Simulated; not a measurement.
Si on the 1x1 (111) surface of fcc Ni, ferromagnetic, one in a 2x2 cell, started at the site 'hollow Ni-Ni-Ni over Ni at depth 2.0 Å'

The numbers are results of PBE (plane waves to 420 eV, PAW), not measurements.

Slab: 17 atoms, 6.0 Å thick at the start under the adsorbate (thin: gaps and levels are the slab's own); k 7x7x1, smearing 0.1 eV, dipole-corrected; 8 atoms held, the rest relaxed; held to the start's symmetry, so lower structures may exist; spin-polarised, no spin-orbit, no U, no dispersion correction. At the end it is bonded to 3 Ni. In PBE it is, or lies within 0.03 eV of, the lowest of the starts that converged.

- adsorption energy against elemental silicon, per atom (not a free atom) = -54 kJ/mol
- work function of the top face = 4.81 eV
- change of the work function = -0.27 eV
- change of the step from the bottom to the top vacuum level, against the clean slab = -0.25 eV
- energy released by relaxation = 0.33 eV
- height of the binding atom over the mean of the host atoms within 0.3 Å of the top one = 1.659 Å
- magnetic moment of the cell = 8.74 μB
- nearest host atoms of the binding atom = Ni at 2.22 Å, Ni at 2.22 Å, Ni at 2.22 Å
- largest move of a host atom = 0.04 Å
- cost = around 12 core-minutes (rough)

A negative adsorption energy means that the adsorbate is more stable on the surface than in its reference.
